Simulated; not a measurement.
## The (10-10) surface of corundum in its 1x1 cell (cut with top plane 4 Al + 6 O, bottom plane 4 Al + 6 O), outermost plane spacing 0.11 Å in the ideal cut (in the relaxation 4 Al–O bonds broke)

Computed with HSE06, at the PBE geometry (plane waves to 420 eV, PAW).

Set-up: 90 atoms, Al36O54, 11.3 Å thick at the start; mesh 3x2x1; 0.025 eV smearing; dipole correction on; single point; on the structure that PBE left under its start's symmetry; no spin, no spin-orbit, no U.

```json
{
 "surface energy (mean of both faces)": "2.22 J/m²",
 "ionisation potential (bulk valence edge below the top vacuum level)": "9.68 eV",
 "electron affinity (the ionisation potential less the bulk band gap)": "2.00 eV"
}
```
